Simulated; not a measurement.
The parent structure is Zr in the hcp (Mg type) structure (space group P6_3/mmc, No. 194; a = 3.230 Å, c = 5.179 Å; relaxed with 0.1 eV smearing). Axes: x lies along a and z along c of the hexagonal cell.

Method: plane-wave PAW DFT at the PBE level (unnamed code 420 eV), spin-orbit coupling left out.

For the base:

The band gap is zero.

It is then changed as follows: the symmetric strain tensor [-0.0058 -0.0003 -0.0086; -0.0003 0.0283 -0.0021; -0.0086 -0.0021 0.0136]; the atoms relax in the strained cell.

Q: Predict the new stress, energy relative to the base, band gap and largest internal atomic displacement.

A: The stress (xx, yy, zz, yz, xz, xy; compression positive) amounts to (-1.8, -4.1, -3.5, 0.1, 0.5, 0.0) GPa; the energy rises by 12 meV/atom; the band gap is still zero; the largest internal atomic displacement amounts to 0.036 Å.

No phonon test of stability was made. All final runs are without spin polarisation.
